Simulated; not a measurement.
A computed series for Pb: response to strain

Base system: Pb in the fcc (Cu type) structure (space group Fm-3m, No. 225; a = 4.9341 Å; relaxed with 0.1 eV smearing). Axes: x, y, z lie along the cube axes.

Strains are applied to the cell and any free atomic positions relax; under biaxial strain the out-of-plane vector relaxes too.

The values are results of Kohn–Sham DFT with the PBEsol functional, run with PAW and 420 eV plane waves, spin-orbit coupling left out, not measurements.

Notes on the quantities. energy relative to the base: free energy F; pressure: mean of the normal stresses, compression positive.

| variant | space group | shortest interatomic distance | energy relative to the base | pressure |
|---|---|---|---|---|
| base | Fm-3m (No. 225) | 3.489 Å | 0 meV/atom | 0.0 GPa |
| biaxial strain +1.99 %, plane normal [110], relaxed out of plane | Immm (No. 71) | 3.422 Å | +4.8 meV/atom | -0.9 GPa |
| biaxial strain +1.17 %, plane normal [111], relaxed out of plane | R-3m (No. 166) | 3.478 Å | +1.9 meV/atom | -0.6 GPa |
| biaxial strain +3.84 %, plane normal [111], relaxed out of plane | R-3m (No. 166) | 3.453 Å | +17 meV/atom | -1.5 GPa |
| isotropic strain −5.26 % | Fm-3m (No. 225) | 3.305 Å | +136 meV/atom | 11.4 GPa |
| isotropic strain +0.64 % | Fm-3m (No. 225) | 3.511 Å | +1.6 meV/atom | -0.9 GPa |
| uniaxial strain ε_xx = +2.87 % | I4/mmm (No. 139) | 3.489 Å | +4.1 meV/atom | -1.2 GPa |
| uniaxial strain ε_yy = −1.69 % | I4/mmm (No. 139) | 3.460 Å | +1.6 meV/atom | 0.8 GPa |
| uniaxial strain ε_zz = −4.20 % | I4/mmm (No. 139) | 3.416 Å | +10 meV/atom | 2.3 GPa |
| tensor shear ε_yz = +0.58 % | Immm (No. 71) | 3.469 Å | +0.3 meV/atom | 0.0 GPa |

A biaxial case was relaxed in a doubled cell and then solved in the primitive one. No phonon test of stability was made.
